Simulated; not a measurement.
Checking a run of the unnamed code on HfO2 (Fm-3m, 3 atoms in the cell). The aim is a self-consistent single point with DFT, PBE, plane waves, PAW files.

Cell that was meant: a = 3.5857 Å, b = 3.5857 Å, c = 3.5857 Å, α = 60.00°, β = 60.00°, γ = 60.00°.

Part of the input:

```yaml
# HfO2
crystal:
  lattice:
    - [0.000000, 1.341704, 1.341704]
    - [1.341704, 0.000000, 1.341704]
    - [1.341704, 1.341704, 0.000000]
  atoms:
    - { symbol: Hf, position: [0.000000, 0.000000, 0.000000] }
    - { symbol: O, position: [0.750000, 0.750000, 0.750000] }
```

Output (repeated stretches shortened):

```
Pseudopotentials: kind: paw
Pseudopotential: Hf, paw, valence charge 26
Pseudopotential: O, paw, valence charge 6
   [... lines left out ...]
Symmetry: 48 space group operations
Space group: Fm-3m (ITA 225), of the structure as read, at distance tolerance 1.7e-5 Å
k-points: 29 of 512
Initial density: superposition of atomic densities (chi_scale 0.1, normalization cell, long waves kept (reshape's long-wave potential 0.00 eV rms))
Initial wavefunctions: pseudopotential atomic-orbital guess
Eigensolver: davidson
Functional: x = pbe(κ = 0.804, μ = 0.2195149727645171), c = pbe(β = 0.06672455060314922)
SCF iter   1: F=—  HF=-16460.053144 eV  |F-HF|=—  |Δ(HF+E_count)|=         —  Δρ=1.17e0  dr2=1.73e1  ethr=3.10e-3  ⟨swp⟩=13.9  Hψ=6081  notcnv=0
all-band conjugate gradients solve this SCF's bands
preconditioner: auto → none
SCF iter   2: F=—  HF=-16463.303769 eV  |F-HF|=—  |Δ(HF+E_count)|=    3.25e0  Δρ=4.00e-1  dr2=1.79e0  ethr=3.10e-3  ⟨swp⟩=8.7  Hψ=3933  notcnv=0  defer=12
   [... lines left out ...]
SCF iter   8: F=—  HF=-16476.563083 eV  |F-HF|=—  |Δ(HF+E_count)|=   5.22e-6  Δρ=2.68e-4  dr2=1.46e-6  ethr=1.20e-7  ⟨swp⟩=4.2  Hψ=1726  notcnv=0  defer=10
SCF iter   9: F=-16476.563083 eV  HF=-16476.563083 eV  |F-HF|=2.32e-8  |Δ(HF+E_count)|=   3.18e-8  Δρ=2.61e-5  dr2=1.30e-8  ethr=2.63e-10  ⟨swp⟩=25.0  Hψ=11789  notcnv=0
the last iteration of the SCF fills more bands at one k-point than at another …
SCF 1 converged in 9 iterations: F = -16476.563083 eV  dr2 = 1.30e-8
Free energy (F): -16476.563083 eV
Internal energy: -16476.562933 eV  (E = F + TS)
E sigma→0 (E₀):  -16476.563008 eV
Entropy (-TS):   -0.000150 eV (-0.050 meV/atom)
Fermi energy:    123.805579 eV
--- Forces (eV/Å), atoms counted from 1 ---
  atom   1  Hf    -0.00000000    -0.00000000    -0.00000000
   [... zero for the other atoms too ...]
--- Stress (GPa, compression-positive) ---
    22177.233766       0.000000      -0.000000
        0.000000   22177.233766      -0.000000
        0.000000      -0.000000   22177.233766
  P = ⅓ Tr σ = 22177.2338 GPa (221772.338 kbar)
  The stress holds the Pulay correction. Without it, at fixed plane waves, as pw.x and ABINIT print it: P = 21602.8126 GPa
```

Q: Can these results be used? Check the input.

A: The run is not sound. The fault is this: lattice multiplied by the bohr radius once too often. 1 bohr is 0.529 Å, so a mix-up scales every length by 1.89 or 0.529 and the volume by 6.75 or 0.148. To fix it, give the lengths in the unit that the key or card expects. The run converged in 9 iterations without an error; against the sound input the free energy rises by 129 eV/atom, the pressure goes from 4.09 to 22180 GPa and no clean gap remains on the mesh (levels overlap or are partly filled), against 3.79 eV before.

The sound input it was made from differs as follows (other fixes are possible):
```diff
-    - [0.000000, 1.341704, 1.341704]
-    - [1.341704, 0.000000, 1.341704]
-    - [1.341704, 1.341704, 0.000000]
+    - [0.000000, 2.535454, 2.535454]
+    - [2.535454, 0.000000, 2.535454]
+    - [2.535454, 2.535454, 0.000000]
```

With that input, the run converged in 7 iterations: free energy E − TS (on the zero of these files) -16862.2499 eV; top of the valence band (on the code's own zero) 14.82 eV; gap on the k-point mesh 3.79 eV; pressure 4.09 GPa (DFT, PBE, plane waves, PAW files).

On the sound input: the starting cell comes from a database of computed structures (which also holds hypothetical and non-ambient phases and stackings), without a prior relaxation at this level. Its lattice was rescaled by a random factor within 2.5 % of one. Spin-orbit coupling is off. With a pressure of about 4 GPa the cell is away from its equilibrium volume at this level. The unnamed code's pressure includes its estimate of the finite-basis (Pulay) stress. Without the estimate this run gives 3.50 GPa.
